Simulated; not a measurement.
The parent structure is NbN in the rock salt structure (space group Fm-3m, No. 225; a = 4.412 Å; relaxed with 0.1 eV smearing). Axes: x, y, z lie along the cube axes.

Computed with DFT with r2SCAN, PAW potentials and a 500 eV plane-wave cutoff, no SOC, earlier PAW set.

Now apply this change: uniaxial strain ε_yy = +3.74 %, all other strain components held at zero; the atoms relax in the strained cell.

Question: Predict the stress tensor and what it implies for the stiffness.

Answer: Stress of the strained cell less that of the base (GPa, compression positive):
```
   -5.0     0.0     0.0
    0.0   -20.0     0.0
    0.0     0.0    -5.0
```

Then −Δσ_ii/ε with ε = 0.0374 gives secant stiffness values (nonlinear terms included at this strain): C22 ≈ 534 GPa, C12 ≈ 135 GPa and C23 ≈ 135 GPa.

As a check, the harmonic strain energy −½ V₀ Δσ:ε is 25 meV/atom; the computed energy rise is 27 meV/atom.

Whether these cells are dynamically stable was not tested. All final runs are without spin polarisation.
